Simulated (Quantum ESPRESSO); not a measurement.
Several settings converged on a (111) slab of Si (cut from a parent of space group no. 227; 6 atoms in the cell)

```xyz
6
Lattice="3.8288 0.0000 0.0000 -1.9144 3.3158 0.0000 0.0000 0.0000 22.5970" Properties=species:S:1:pos:R:3 pbc="T T T"
Si     1.4358     0.8290     7.0000
Si     1.4358     0.8290     9.3446
Si     3.3502     1.9342    10.1261
Si     3.3502     1.9342    12.4708
Si     5.2646     3.0395    13.2523
Si     5.2646     3.0395    15.5970
```

Base method: PBEsol, PseudoDojo standard norm-conserving (PBESOL) pseudopotentials (plane waves; Quantum ESPRESSO).

Base settings: ecutwfc = 40 Ry; occupations = smearing; smearing = fermi-dirac; degauss = 0.000734986 Ry; mixing_mode = local-TF; potentials = {Si: Si.upf}; K_POINTS = automatic 4 4 1 0 0 0; conv_thr = 1e-08 Ry; mixing_beta = 0.3.

The count of work is k-points × plane waves × bands × iterations; it is no time. Core times come from one kind of shared machine, to one figure; runs under 30 s give none.

**The vacuum**

The mesh stays at the base's, so the ladder's end is converged at best in this setting alone.

Only quantities that move along the ladder and can be compared are tabulated.

```tsv
vacuum between outermost atoms (Å)	free energy less the last step's (meV/atom)	largest difference of a force vector from the last step's (eV/Å)	count of work / last
3.0	-14.54	0.672	0.094
4.0	-3.77	0.109	0.16
5.0	-1.04	0.038	0.17
6.0	-0.48	0.011	0.15
7.0	-0.23	0.004	0.19
10.0	-0.01	0.000	0.30
14.0	0.00	0.000	0.42
20.0	0.00	0.000	0.56
30.0	0.00	0.000	1.0
```

Smallest vacuum between outermost atoms (Å) that holds the free energy within 5 meV/atom of the last step, with all finer ones: 4.0, at 0.16 of the last step's count of work; the step before is off by 15 meV/atom.

Smallest vacuum between outermost atoms (Å) that holds the forces within 0.005 eV/Å of the last step, with all finer ones: 7.0, at 0.19 of the last step's count of work; the step before is off by 0.011 eV/Å.

**The k-point mesh**

Only quantities that move along the ladder and can be compared are tabulated.

```csv
K_POINTS,free energy less the last step's (meV/atom),largest difference of a force vector from the last step's (eV/Å),count of work / last
automatic 2 2 1 0 0 0,264.50,0.467,0.014
automatic 3 3 1 0 0 0,158.68,0.365,0.029
automatic 4 4 1 0 0 0,41.90,0.179,0.049
automatic 5 5 1 0 0 0,9.55,0.080,0.051
automatic 6 6 1 0 0 0,7.78,0.169,0.085
automatic 7 7 1 0 0 0,1.04,0.017,0.078
automatic 10 10 1 0 0 0,1.19,0.037,0.18
automatic 14 14 1 0 0 0,-0.27,0.008,0.31
automatic 19 19 1 0 0 0,-0.34,0.013,0.56
automatic 26 26 1 0 0 0,0.00,0.000,1.0
```

Coarsest K_POINTS that holds the free energy within 5 meV/atom of the last step, with all finer ones: automatic 7 7 1 0 0 0, at 0.078 of the last step's count of work; the step before is off by 7.8 meV/atom.

Coarsest K_POINTS that holds the forces within 0.02 eV/Å: not settled: the last two steps still differ by 0.013 eV/Å, over half the tolerance, so the ladder does not show it.

**The plane-wave cutoff**

The mesh stays at the base's, so the ladder's end is converged at best in this setting alone.

Only quantities that move along the ladder and can be compared are tabulated.

```tsv
ecutwfc	free energy less the last step's (meV/atom)	largest difference of a force vector from the last step's (eV/Å)	count of work / last	core time / last (rough)
20 Ry	12.87	0.011	0.13	–
24 Ry	3.97	0.003	0.23	–
28 Ry	2.42	0.002	0.23	0.2
34 Ry	0.77	0.000	0.36	0.3
40 Ry	0.23	0.000	0.40	0.3
48 Ry	0.16	0.000	0.52	0.4
80 Ry	0.00	0.000	1.0	1
```

Coarsest ecutwfc that holds the free energy within 2 meV/atom of the last step, with all finer ones: 34 Ry, at 0.36 of the last step's count of work and about 0.3 of the last step's time; the step before is off by 2.4 meV/atom.

Coarsest ecutwfc that holds the forces within 0.01 eV/Å of the last step, with all finer ones: 24 Ry, at 0.23 of the last step's count of work; the step before is off by 0.011 eV/Å.

On the base run: the starting cell has typed, rounded lattice constants, without a prior relaxation at this level. The slab is cut from that crystal, and its faces are unrelaxed. The cut runs through the closely spaced double layers, so each outermost atom keeps one neighbour and has three dangling bonds; the usual (111) face of Si has one per surface atom. Its lattice was rescaled by up to half a per cent. Spin polarisation is off, though cut faces can carry moments; the slab shows no gap. Without a gap this mesh is coarse (it stands for a supercell whose shortest in-plane vector is 15 Å).

Left out of this page: 1 run of the series outside the window shown, repeating another row's setting, or not comparable.
